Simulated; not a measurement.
Start from SnO$_{2}$ in the rutile structure (space group P4_2/mnm, No. 136; a = 4.8276 Å, c = 3.2381 Å). Axes: x, y, z lie along a, b, c of the conventional cell.

Computed with PBE (plane waves to 420 eV, PAW, no spin-orbit coupling).

Before the change:

| Item | Value |
|---|---|
| Band gap | 0.68 eV |
| Electron mass | 0.16 mₑ along c, 0.17 mₑ across (at Γ) |
| Valence-band top at Γ | 0.00, -0.74, -0.74 eV |

It is then changed as follows: uniaxial strain ε_xx = +0.60 %, all other strain components held at zero; the atoms relax in the strained cell.

**Question.** What happens to the band gap, electron mass, valence-band top at Γ and energy relative to the base?

**Answer.** The band gap decreases by 0.05 eV (0.68 eV → 0.63 eV); the electron mass goes from 0.16 mₑ along c, 0.17 mₑ across (at Γ) to 0.15 mₑ along z, 0.17 mₑ across (at Γ); the valence-band top at Γ (three highest levels, from the VBM) changes from 0.00, -0.74, -0.74 eV to 0.00, -0.72, -0.75 eV; the energy rises by 0.3 meV/atom.

Masses are band curvatures over ±0.01 Å⁻¹ around the edge. No phonon test of stability was made.

The program is a first-principles code.
